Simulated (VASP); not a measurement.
# Pt: stress against strain

Pt (fcc, Fm-3m, 15.004 Å³/atom at rest, cube axes along x, y and z) under an equal strain ε along x and y, with z held. PBEsol in VASP (plane waves, PAW), 480 eV, 20×20×20 Γ-centred mesh, Methfessel-Paxton smearing 0.10 eV; the primitive cell holds one atom, so there are no internal positions to relax. Stress is positive for a compressed cell.

Here s stands for strain and y for stress xx.

| strain (%) | stress xx (GPa) |
|---|---|
| -3.00 | ? |
| -1.50 | 10.40 |
| -1.00 | 6.76 |
| -0.50 | 3.35 |
| 0.00 | 0.16 |
| 0.50 | -2.82 |
| 1.00 | -5.61 |
| 1.50 | -8.22 |

Fit y of the 7 rows that show it with a straight line. Means: s 0, y 0.574. About the means, the sum of products is -43.385 and the sum of squares of s is 7.0000; the slope is their ratio. Least squares gives y = 0.574 - 6.1979·s. Residuals (row less fit): 0.529, -0.012, -0.323, -0.414, -0.295, 0.014, 0.503; standard error 0.423 (degrees of freedom: 5). The slope gives the elastic constants C11 + C12 = 620 ± 16 GPa.

Task: Predict the withheld y at s = -3.00 from the fit, and compare with the calculation.

Result: y = 0.574 - 6.1979 × (-3.0) = 19.168 GPa. The calculation gives 22.79 GPa, 3.622 GPa above the prediction (11.7 % of the range of y in the table). The row lies outside the fitted rows, so this is an extrapolation. From the scatter of the fitted rows alone, a prediction at this place has a standard error of 0.660 GPa, so the miss is 5.5 times that.

One order more, fitted to all 13 runs of the series, follows each within 0.12, so the miss is the next term of a smooth law. In a metal these values are sensitive to mesh and smearing; energies are taken to zero smearing, stresses follow the free energy. Rows are the converged runs of the series near zero and its far end; series whose fitted rows scatter by over a few per cent of the range, as at a crossing or softening among them, aren't shown in this form. Most that stay on the fit to the last digits aren't either.
